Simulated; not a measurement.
System: tetragonal perovskite PbTiO3. Method: BLYP (plane waves, PAW).

Numerical settings: plane-wave cutoff 520 eV, 10×10×8 k mesh (along the axes of the cell as run), Fermi–Dirac smearing 0.01 eV, no spin polarisation, scalar-relativistic PAW data made under PBE.

The cell is scaled about its equilibrium volume:

Shape and atoms are relaxed at each volume.

| V (Å³/atom) | P (GPa) | direct gap at Γ (eV) | smallest gap on the k mesh (eV) | c (Å) |
|---|---|---|---|---|
| 14.431 | 2.09 | 3.081 | 2.068 | 4.871 |
| 14.731 | 0.99 | 3.076 | 2.109 | 4.959 |
| 15.032 | -0.01 | 3.073 | 2.151 | 5.040 |
| 15.332 | -0.88 | 3.074 | 2.193 | 5.118 |
| 15.633 | -1.64 | 3.077 | 2.233 | 5.192 |

The fundamental gap (2.15 eV at the equilibrium volume, with added k points) lies elsewhere than Γ–Γ.

Note: the cell is over a tenth larger than the published one: the level's own overestimate first of all, though another phase or state, or a fault of the published cell, is possible; the bulk modulus comes from volumes at which shape and atoms were relaxed.

Spin–orbit coupling is not included; with these elements it can move the gap by several tenths of an eV or more.

The program is a code for electronic structure.
